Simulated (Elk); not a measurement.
Elk run on Eu (Im-3m, 1 atom in the cell): self-consistent single point.

Level of theory: PBE, all-electron FP-LAPW, Elk's shipped species files, APW+lo basis with extra local orbitals run with Elk.

```
Eu
1.0
   -2.27855     2.27855     2.27855
    2.27855    -2.27855     2.27855
    2.27855     2.27855    -2.27855
Eu
1
Direct
  0.00000   0.00000   0.00000
```
Moments meant for the start (each program seeds them in its own way; μB, in the order of the atoms Eu): 7.0.

Reference input (self-consistent single point, DFT, PBE, all-electron FP-LAPW, Elk's shipped species files, APW+lo basis with extra local orbitals): xctype = 20; spinpol = true; rgkmax = 7.5; stype = 3; swidth = 0.00367493 Ha; ngridk = 6 6 6; reducebf = 0.5; gmaxvr = 16 1/bohr; nxlo = 2; lorbcnd = true; lmaxi = 2; nempty = 12 per atom. This run's input differs from it in these lines:

```diff
@@ -36,2 +36,8 @@
 
+epspot
+  3.7e-11
+
+epsengy
+  3.7e-09
+
 avec
```

Output, abridged:

```
│ Self-consistent loop started │
│ Loop number : 1 │
 total energy                :     -10811.5080710
 total moment                :    6.664987471
│ Loop number : 2 │
 total energy                :     -10821.2287888
 total moment                :    6.791982325
RMS change in Kohn-Sham potential (target) :    2.673540943     (  0.3700000000E-10)
Absolute change in total energy (target)   :    9.720717778     (  0.3700000000E-08)
│ Loop number : 3 │
 total energy                :     -10798.4364634
 total moment                :    6.464407284
RMS change in Kohn-Sham potential (target) :    2.746909003     (  0.3700000000E-10)
   [... lines left out ...]
│ Loop number : 198 │
 total energy                :     -10852.5726763
 total moment                :    7.529661374
RMS change in Kohn-Sham potential (target) :   0.2715179944E-08 (  0.3700000000E-10)
Absolute change in total energy (target)   :   0.4631219781E-06 (  0.3700000000E-08)
│ Loop number : 199 │
 total energy                :     -10852.5726778
 total moment                :    7.529661388
RMS change in Kohn-Sham potential (target) :   0.1041711120E-07 (  0.3700000000E-10)
Absolute change in total energy (target)   :   0.1361740942E-05 (  0.3700000000E-08)
│ Loop number : 200 │
Reached self-consistent loops maximum

Energies :
 Fermi                       :     0.152088580793
 xc effective B-field        :    -0.610625477637
 external B-field            :      0.00000000000
 total energy                :     -10852.5726765
 (external B-field energy excluded from total)

Density of states at Fermi energy :    41.34529522
 (states/Hartree/unit cell)

Estimated indirect band gap :   0.3106634008E-02
 from k-point      7 to k-point     16
Estimated direct band gap   :   0.8219265803E-02
 at k-point     12

Charges :
 core                        :    46.00000000
 valence                     :    17.00000000
 interstitial                :    1.983874077
 muffin-tins (core leakage)
  species :    1 (Eu)
   atom    1                 :    61.01612592     (  0.1865330665E-04)
 total in muffin-tins        :    61.01612592
 total calculated charge     :    63.00062129
 total charge                :    63.00000000
 error                       :   0.6212851454E-03

Moments :
 interstitial                :   0.5448298726
 muffin-tins
  species :    1 (Eu)
   atom    1                 :    6.984831486
 total in muffin-tins        :    6.984831486
 total moment                :    7.529661359

│ Self-consistent loop stopped │
```

The run ended unconverged after 200 iterations: the total energy still changed by about 1e-6 Ha per loop, above the very tight target set here. Eu is a metal, and the estimated band gaps in the log only reflect the spacing of levels on the coarse 6 6 6 k-mesh. The one-atom cell holds the moments ferromagnetic, whereas real Eu orders in a spin spiral at low temperature.

The starting cell has typed, rounded lattice constants, without a prior relaxation at this level. Its lattice was rescaled by up to half a per cent. Spin-orbit coupling is off. Values depend on the basis (sphere radii, cutoffs, local orbitals), which need not be converged.

Cost on one core of a shared machine: roughly 2 min.
